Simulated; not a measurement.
Consider AlAs in the zinc blende structure (space group F-43m, No. 216; a = 5.675 Å).

The change: full substitution As → P, then cell and atoms are relaxed.

Levels (PAW): PBEsol (420 eV, no spin-orbit coupling); r2SCAN (500 eV, spin-orbit coupling left out); HSE06 (420 eV, without spin-orbit coupling).

One geometry, relaxed with PBEsol, under each level:

Notes on the quantities. hole mass: degenerate bands, along [100].

```csv
level,band gap,lowest conduction level above the VBM at special points,electron mass,hole mass,pressure
PBEsol,1.45 eV,X 1.45 eV; K 2.32 eV; U 2.32 eV; L 2.71 eV,"0.77 mₑ along k, 0.24 mₑ across (at X)","0.19, 0.54, 0.54 mₑ (at Γ)",0.00 GPa
r2SCAN,1.92 eV,X 1.92 eV; K 2.80 eV; U 2.80 eV; L 3.30 eV,"0.76 mₑ along k, 0.25 mₑ across (at X)","0.22, 0.54, 0.54 mₑ (at Γ)",0.41 GPa
HSE06,(withheld),(withheld),–,–,–
```

Give the withheld HSE06 results.


- HSE06, band gap: 2.28 eV
- HSE06, lowest conduction level above the VBM at special points: X 2.28 eV; K 3.19 eV; U 3.19 eV; Γ 4.19 eV

Single points use the geometry relaxed with PBEsol. Their cutoffs differ, which shifts pressures a little. HSE06 gaps are upper bounds (no full band path). Effective masses come from finite differences of ±0.01 Å⁻¹. Along k means along the line from Γ to the band edge. Stability against distortions was not tested.
